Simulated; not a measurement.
Model: beta-cristobalite SiO2(100) with geminal silanols, 2x2 cell, lowest Si atoms H-capped and held; cell 10.3 x 10.3 Å; in-plane lattice constant set by hand; about 5 Å thick over the host's atoms, 20 atoms held. These are PBE-D3(BJ) (plane waves to 420 eV, PAW) values and carry that method's errors. k mesh 1 x 1 x 1. The slab states were run without spin polarisation. No spin-orbit coupling. Slab thickness, cell and mesh are as stated and are not converged limits. Energies are static: no zero-point or thermal part. Each state was relaxed from one prepared geometry.

One H2O a cell is brought to the surface left by an earlier step (the surface fragment of SnMe4 exchanges a second ligand with a neighbouring O-H group), after CH4 has left. Relaxed result near the molecule:

```csv
atom,x (Å),y (Å),z (Å)
Si(3),5.685,5.382,5.705
O(36),1.518,10.310,6.564
H(37),1.398,9.649,7.264
O(40),1.966,5.012,6.068
O(42),-0.420,5.610,7.101
O(44),4.107,0.726,6.765
H(45),3.167,0.484,6.575
O(50),4.895,5.653,7.087
Sn(a0),3.003,5.331,7.762
C(a9),2.417,7.293,8.384
H(a10),2.849,7.979,7.645
H(a11),1.322,7.343,8.382
H(a12),2.826,7.503,9.377
C(a13),2.975,3.436,8.734
H(a14),1.932,3.109,8.806
H(a15),3.541,2.731,8.113
H(a16),3.422,3.526,9.728
O(c0),5.225,6.035,9.752
H(c1),5.754,5.390,10.247
H(c2),5.506,5.927,8.816
```

Question: What is the adsorption energy against the free H2O and the slab before, and how much of it is dispersion?

Answer: -0.40 eV (negative: bound); the D3 term gives -0.10 eV of it. Its closest contacts to the rest of the cell: H(c2)...O(50) 1.85 Å, O(c0)...O(50) 2.71 Å, H(c2)...Sn(a0) 2.78 Å.

Here SnMe4 is tetramethyltin. The cristobalite slab is an idealised model of a hydroxylated silica surface, not a relaxed bulk phase.
